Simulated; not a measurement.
Formation energy of the bound charge states of C interstitial in diamond (start: void with 4C nearest; 64-site cell, 2×2×2 shifted sampling) against the Fermi level, host crystal and elements as references (Δμ(C) = 0.14 eV; only phases computed here count, gases as isolated molecules at 0 K). Computed with PBE, PAW (plane waves to 420 eV).

Set-up: 64-site cell; 2×2×2 shifted k-points; host gap 4.13 eV; charged states image-corrected; not converged in cell size; flagged for charge +2 only: a doubtful potential alignment, a strain field that reaches the edge of the cell.

The added atom leaves the void and forms a split interstitial: two C atoms about 1.3 Å apart share one lattice site. The neutral state is a broken-symmetry singlet (opposed site moments of up to 0.25 μB, no net moment), 0.35 eV below the non-magnetic solution.

Left out: charge +2 (level within 0.1 eV of a band edge or past it).

| E_F − E_VBM (eV) | q = +1 | q = 0 | q = −1 |
|---|---|---|---|
| 0.00 | 10.65 | 11.50 | 14.91 |
| 0.52 | 11.17 | 11.50 | 14.40 |
| 1.03 | 11.68 | 11.50 | 13.88 |
| 1.55 | 12.20 | 11.50 | 13.37 |
| 2.06 | 12.71 | 11.50 | 12.85 |
| 2.58 | 13.23 | 11.50 | 12.33 |
| 3.10 | 13.75 | 11.50 | 11.82 |
| 3.61 | 14.26 | 11.50 | 11.30 |
| 4.13 | 14.78 | 11.50 | 10.79 |

Crossings of the lowest lines: (+1/0) at 0.85 eV; (0/−1) at 3.41 eV.
